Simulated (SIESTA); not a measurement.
# A self-consistent single point of CoAl (P1, 2 atoms in the cell) with SIESTA

Method: GGA PBE, numerical atomic orbitals DZP, PseudoDojo PBE standard norm-conserving potentials (rewritten from UPF to PSML) in SIESTA.

This input was run:

```
# files in the folder: Al.psml Co.psml (PseudoDojo PBE standard)
SystemName  CoAl
SystemLabel siesta

NumberOfAtoms                2
NumberOfSpecies              2
%block ChemicalSpeciesLabel
  1 13 Al
  2 27 Co
%endblock ChemicalSpeciesLabel
LatticeConstant              1.0 Ang
%block LatticeVectors
     2.860000000    0.000000000    0.000000000
     0.000000000    2.860000000    0.000000000
     0.000000000    0.000000000    2.860000000
%endblock LatticeVectors
AtomicCoordinatesFormat      Fractional
%block AtomicCoordinatesAndAtomicSpecies
     0.499132000    0.501521000    0.490224000  1
     0.000868000   -0.001521000    0.009776000  2
%endblock AtomicCoordinatesAndAtomicSpecies

XC.functional                GGA
XC.authors                   PBE
PAO.BasisSize                DZP
PAO.EnergyShift              0.01 Ry
MeshCutoff                   300 Ry
%block kgrid.MonkhorstPack
    8   0   0  0.0
    0   8   0  0.0
    0   0   8  0.0
%endblock kgrid.MonkhorstPack
OccupationFunction           MP
OccupationMPOrder            0
ElectronicTemperature        0.136 eV

MaxSCFIterations             150
SCF.Mixer.Method             Pulay
SCF.Mixer.Weight             0.25
SCF.Mixer.History            8
SCF.DM.Tolerance             1.0E-05
Diag.ParallelOverK           true
WriteForces                  true
```

Output, abridged:

```
reinit: Reading from file input.fdf

reinit: System Name: CoAl
reinit: System Label: siesta

coor:   Atomic-coordinates input format  =     Fractional

siesta: Atomic coordinates (Bohr) and species
siesta:      2.69762   2.71053   2.64947  1        1
siesta:      0.00469  -0.00822   0.05284  2        2

siesta: System type = bulk

initatomlists: Number of atoms, orbitals, and projectors:      2    32    36

siesta: ******************** Simulation parameters ****************************
redata: Spin configuration                          = none
redata: Time-Reversal Symmetry                      = T
redata: Number of Atomic Species                    =        2
redata: Mesh Cutoff                                 =   300.0000 Ry
redata: Net charge of the system                    =     0.0000 |e|
redata: Min. number of SCF Iter                     =        0
redata: Max. number of SCF Iter                     =      150
redata: SCF convergence failure will abort job
redata: SCF mix quantity                            = Hamiltonian
redata: Mix DM or H after convergence               =   F
redata: Recompute H after scf cycle                 =   F
redata: Mix DM in first SCF step                    =   T
redata: No kicks to SCF
redata: DM Mixing Weight for Kicks                  =     0.5000
redata: Require Harris convergence for SCF          =   F
redata: Harris energy tolerance for SCF             =     0.000100 eV
redata: Require DM convergence for SCF              =   T
redata: DM tolerance for SCF                        =     0.000010
redata: Require EDM convergence for SCF             =   F
redata: EDM tolerance for SCF                       =     0.001000 eV
redata: Require H convergence for SCF               =   T
redata: Hamiltonian tolerance for SCF               =     0.001000 eV
redata: Require (free) Energy convergence for SCF   =   F
redata: (free) Energy tolerance for SCF             =     0.000100 eV
redata: Using DFT-D3 dispersion                     =   F
redata: Using Saved Data (generic)                  =   F
redata: Method of Calculation                       = Diagonalization
redata: Electronic Temperature                      =  1578.2145 K
redata: Number of TDED substeps                     =        3
redata: Dynamics option                             = Single-point calculation
redata: Save all siesta data in one NC              =   F
redata: ***********************************************************************

%block SCF.Mixers
  Pulay
%endblock SCF.Mixers

%block SCF.Mixer.Pulay
  # Mixing method
  method pulay
  variant stable

  # Mixing options
  weight 0.2500
  weight.linear 0.2500
  history 8
%endblock SCF.Mixer.Pulay

DM_history_depth set to one: no extrapolation allowed by default for geometry relaxation
Size of DM history Fstack: 1
Total number of electrons:    20.000000
Total ionic charge:    20.000000

* ProcessorY, Blocksize:    1  33

* Orbital distribution balance (max,min):    32    32

k-point displ. along   1 input, could be:     0.00    0.50
k-point displ. along   2 input, could be:     0.00    0.50
k-point displ. along   3 input, could be:     0.00    0.50
 Kpoints in:          320 . Kpoints trimmed:          296

siesta: k-grid: Number of k-points = 296
siesta: k-points from Monkhorst-Pack grid
siesta: k-cutoff (effective) =    11.440 Ang
siesta: k-point supercell and displacements
siesta: k-grid:     8     0     0      0.000
siesta: k-grid:     0     8     0      0.000
siesta: k-grid:     0     0     8      0.000

diag: Algorithm                                     = D&C
diag: Parallel over k                               =   F
diag: Use parallel 2D distribution                  =   F
diag: Parallel block-size                           = 33
diag: Parallel distribution                         =     1 x     1
diag: Used triangular part                          = Lower
diag: Absolute tolerance                            =  0.100E-15
diag: Orthogonalization factor                      =  0.100E-05
diag: Memory factor                                 =  1.0000

superc: Internal auxiliary supercell:     7 x     7 x     7  =     343
superc: Number of atoms, orbitals, and projectors:    686  10976  12348

                        Single-point calculation

superc: Internal auxiliary supercell:     7 x     7 x     7  =     343
superc: Number of atoms, orbitals, and projectors:    686  10976  12348

outcell: Unit cell vectors (Ang):
        2.860000    0.000000    0.000000
        0.000000    2.860000    0.000000
        0.000000    0.000000    2.860000

outcell: Cell vector modules (Ang)   :    2.860000    2.860000    2.860000
outcell: Cell angles (23,13,12) (deg):     90.0000     90.0000     90.0000
outcell: Cell volume (Ang**3)        :     23.3937
new_DM -- step:     1
Initializing Density Matrix...

Attempting to read DM from file... Failed...
DM filled with atomic data:

InitMesh: MESH = 30 x 30 x 30 = 27000
InitMesh: Mesh cutoff (required, used) =   300.000   304.097 Ry

stepf: Methfessel-Paxton step function
       Using Hermite-Gauss polynomials of order  0

        iscf     Eharris(eV)        E_KS(eV)     FreeEng(eV)     dDmax    Ef(eV) dHmax(eV)
   scf:    1    -4175.959574    -4213.430849    -4213.432830  1.472261 -2.793639 24.797704
   scf:    2    -4200.977601    -4222.387960    -4222.401511  0.483151 -6.679320 14.158659
   scf:    3    -4228.363064    -4227.458415    -4227.468393  0.109031 -5.252308  0.259481
   scf:    4    -4227.478043    -4227.471702    -4227.481577  0.031814 -5.209425  0.456983
   scf:    5    -4227.476053    -4227.475378    -4227.485744  0.018070 -5.248515  0.037274
   scf:    6    -4227.475375    -4227.475417    -4227.485793  0.001539 -5.246682  0.022996
   scf:    7    -4227.475079    -4227.475293    -4227.485749  0.000620 -5.254383  0.046099
   scf:    8    -4227.475434    -4227.475385    -4227.485803  0.000455 -5.250306  0.001323
   scf:    9    -4227.475385    -4227.475385    -4227.485803  0.000010 -5.250366  0.001368
   scf:   10    -4227.475387    -4227.475386    -4227.485803  0.000015 -5.250238  0.000088
   scf:   11    -4227.475386    -4227.475386    -4227.485803  0.000003 -5.250236  0.000002

SCF Convergence by DM+H criterion
max |DM_out - DM_in|         :     0.0000025742
max |H_out - H_in|      (eV) :     0.0000015266
SCF cycle converged after 11 iterations

Using DM_out to compute the final energy and forces

siesta: E_KS(eV) =            -4227.4754

siesta: E_KS - E_eggbox =     -4227.4754

siesta: Atomic forces (eV/Ang):
     1    0.034149   -0.059339    0.405207
     2   -0.036169    0.062767   -0.414285
   Tot   -0.002020    0.003428   -0.009078
   Max    0.414285
   Res    0.240055    sqrt( Sum f_i^2 / 3N )
   Max    0.414285    constrained

Stress tensor Voigt[x,y,z,yz,xz,xy] (kbar):       26.25       26.33       26.90        0.94       -0.49       -0.06
(Free)E + p*V (eV/cell)    -4227.8726
Target enthalpy (eV/cell)    -4227.4858

siesta: Program's energy decomposition (eV):
siesta: Ebs     =      -677.697790
siesta: Eions   =      5249.530197
siesta: Ena     =       413.681983
siesta: Ekin    =      1878.027446
siesta: Enl     =      -506.061826
siesta: Eso     =         0.000000
siesta: Edftu   =         0.000000
siesta: DEna    =        30.291231
siesta: DUscf   =         0.763802
siesta: DUext   =         0.000000
siesta: Ex      =      -754.848468
siesta: Ec      =       -39.799359
siesta: Exc     =      -794.647827
siesta: Eharris =     -4227.475386
siesta: Etot    =     -4227.475386
siesta: FreeEng =     -4227.485803

siesta: Atomic forces (eV/Ang):
siesta:      1    0.034149   -0.059339    0.405207
siesta:      2   -0.036169    0.062767   -0.414285
siesta: ----------------------------------------
siesta:    Tot   -0.002020    0.003428   -0.009078

siesta: Stress tensor (static) (eV/Ang**3):
siesta:     0.016384   -0.000040   -0.000304
siesta:    -0.000040    0.016434    0.000590
siesta:    -0.000304    0.000590    0.016787

siesta: Cell volume =         23.393656 Ang**3

siesta: Pressure (static):
siesta:                Solid            Molecule  Units
siesta:          -0.00018009         -0.00026161  Ry/Bohr**3
siesta:          -0.01653517         -0.02401995  eV/Ang**3
siesta:         -26.49226010        -38.48420354  kBar
```

The run converged in 11 iterations.

The starting cell has typed, rounded lattice constants, without a prior relaxation at this level. Its atoms were displaced at random from the sites of space group no. 221. Spin polarisation is off. Values carry the incompleteness of an atom-centred basis.

Cost on one core of a shared machine: roughly 30 s.
